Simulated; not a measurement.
Migration barriers of dopant-vacancy pairs in metallic hosts: PBE bands (plane waves to 420 eV, PAW, climbing-image NEB) beside the CHGNet universal potential on its own band (it has no charge state). Forward barriers of single hops from the lowest site run, static nuclei, no finite-size correction. The rows are a random draw from the bands that converged and passed our checks of state and shape. Saddle orders were checked for a part of the study's bands only and are not shown. Vacancies start on their lattice site; split forms were not set up. Spin-orbit coupling is left out.

```
Defect                                                                                                                                              Route  Hop (Å), direction in the unit cell  End over start, densest mesh run (eV)                Cell and PBE mesh  CHGNet k-points  PBE (eV)
---------------------------------------------------------  ----------------------------------------------------------------------------------------------  -----------------------------------  -------------------------------------  -------------------------------  ---------------  --------
Cu-vacancy pair (Cu on W, W vacant) in bcc W, charge 0     Cu changes places with the vacancy (Cu-vacancy distance between ideal sites 2.76 Å throughout)        2.40 along (0.44, 0.44, 0.43)                                   0.00          36 sites, 2×2×3 shifted             none      0.47
Pd-vacancy pair (Pd on Ru, Ru vacant) in hcp Ru, charge 0  Pd changes places with the vacancy (Pd-vacancy distance between ideal sites 2.66 Å throughout)      2.51 along (-0.63, -0.32, 0.47)                                   0.00  36 sites, 2×2×2 shifted along c             none      1.72
Pt-vacancy pair (Pt on Al, Al vacant) in fcc Al, charge 0  Pt changes places with the vacancy (Pt-vacancy distance between ideal sites 2.86 Å throughout)        3.11 along (0.00, 0.54, 0.54)                                   0.00          32 sites, 3×3×3 shifted             none      0.85
Pt-vacancy pair (Pt on W, W vacant) in bcc W, charge 0     Pt changes places with the vacancy (Pt-vacancy distance between ideal sites 2.76 Å throughout)        2.36 along (0.43, 0.43, 0.43)                                   0.00          36 sites, 2×2×3 shifted             none      0.81
Re-vacancy pair (Re on Cu, Cu vacant) in fcc Cu, charge 0  Re changes places with the vacancy (Re-vacancy distance between ideal sites 2.57 Å throughout)        2.46 along (0.00, 0.48, 0.48)                                   0.00          32 sites, 2×2×2 shifted             none      1.28
Mg-vacancy pair (Mg on Cu, Cu vacant) in fcc Cu, charge 0  Mg changes places with the vacancy (Mg-vacancy distance between ideal sites 2.57 Å throughout)        2.13 along (0.00, 0.42, 0.42)                                   0.00          32 sites, 2×2×2 shifted             none      0.29
Mo-vacancy pair (Mo on Cu, Cu vacant) in fcc Cu, charge 0  Mo changes places with the vacancy (Mo-vacancy distance between ideal sites 2.57 Å throughout)        2.36 along (0.00, 0.46, 0.46)                                   0.00          32 sites, 2×2×2 shifted             none      0.97
Nb-vacancy pair (Nb on Ru, Ru vacant) in hcp Ru, charge 0  Nb changes places with the vacancy (Nb-vacancy distance between ideal sites 2.72 Å throughout)       2.57 along (-0.94, 0.00, 0.00)                                   0.00  36 sites, 2×2×2 shifted along c             none      1.56
```

Task: What does CHGNet give for each row, and how does it differ from PBE over these rows?

Result: In the order of the rows: 0.38, 0.45, 0.12, 0.68, 0.87, 0.23, 0.62, 0.27 eV. Against PBE it lies higher in 0 of 8 rows and lower in 7 (differences over 0.07 eV). The mean difference is -0.54 eV (median -0.38) and the mean size 0.54 eV; the largest, -1.29 eV, is in row 8.
